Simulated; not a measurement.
Time series of an NVE run of AlN (zinc blende; a metastable form), cell Al32N32, with the crystal as the starting point [in the run: it stayed crystalline; density 3.10 g/cm³, volume +5 % from the start crystal's; under uneven stress (diagonal components 1.3 GPa apart)]. All values below come from r2SCAN (plane waves, PAW). Free energies are counted from the first row's. On the run's last frame a denser k-mesh moved the forces by 0.024 eV/Å rms, the static pressure by 0.20 GPa and the free energy by -12 meV/atom, which is about how far such values are converged.

| t (fs) | F − F0 (eV) | E_kin (eV) | P (GPa) | gap at the supercell's Γ (eV) |
|---|---|---|---|---|
| 0.0 | 0.000 | 20.710 | -1.46 | 2.68 |
| 35.0 | 2.637 | 18.082 | -1.56 | 2.34 |
| 70.0 | 3.460 | 17.258 | -0.72 | 2.54 |
| 105.0 | 1.197 | 19.523 | -1.47 | 2.95 |
| 140.0 | 0.158 | 20.555 | -2.41 | 2.80 |
| 175.0 | 3.917 | 16.801 | -1.06 | 2.83 |
| 210.0 | -0.368 | 21.082 | -0.78 | 2.96 |
| 245.0 | 1.032 | 19.681 | -1.60 | 2.81 |
| 280.0 | 0.936 | 19.779 | -0.42 | 2.98 |
| 315.0 | 4.694 | 16.025 | -2.25 | 2.32 |
| 350.0 | 1.032 | 19.685 | -1.28 | 2.65 |
| 385.0 | 3.512 | 17.207 | -2.72 | 2.84 |
| 420.0 | 1.105 | 19.615 | -1.22 | 3.06 |
| 455.0 | 1.636 | 19.072 | -2.09 | 2.20 |
| 490.0 | -1.698 | 22.408 | -1.66 | 2.65 |
| 525.0 | 5.897 | 14.833 | 0.42 | 2.59 |
| 560.0 | 2.101 | 18.614 | -0.04 | 2.83 |
| 595.0 | 4.182 | 16.536 | -1.70 | 2.50 |
| 630.0 | 1.730 | 18.990 | -1.09 | 2.62 |
| 665.0 | 2.507 | 18.209 | -1.98 | 2.92 |
| 700.0 | 2.416 | 18.301 | 0.12 | 2.28 |
| 735.0 | 4.104 | 16.621 | -1.77 | 2.96 |
| 770.0 | 1.333 | 19.385 | -0.95 | 2.78 |
| 805.0 | 4.833 | 15.891 | -1.18 | 2.94 |
| 840.0 | 1.254 | 19.464 | -1.80 | 2.75 |
| 875.0 | 2.270 | 18.442 | -2.28 | 2.70 |
| 910.0 | 0.953 | 19.763 | -1.57 | 2.55 |
| 945.0 | 4.563 | 16.156 | -0.88 | 2.07 |
| 980.0 | 1.577 | 19.140 | -0.64 | 2.82 |
| 1015.0 | 2.422 | 18.291 | -2.02 | 2.68 |
| 1050.0 | -1.013 | 21.723 | -1.62 | 2.42 |

**Question.** Estimate the mean temperature and pressure of the run and judge its energy conservation.

**Answer.** With 3N − 3 = 189 degrees of freedom, T = 2⟨E_kin⟩/((3N − 3)k_B) = 2298 ± 4 K over all steps; mean pressure -1.35 ± 0.07 GPa; F + E_kin drifts by -0.03 meV/atom per ps, negligible against the kinetic energy. The gap at the supercell's Γ point averages 2.67 eV.
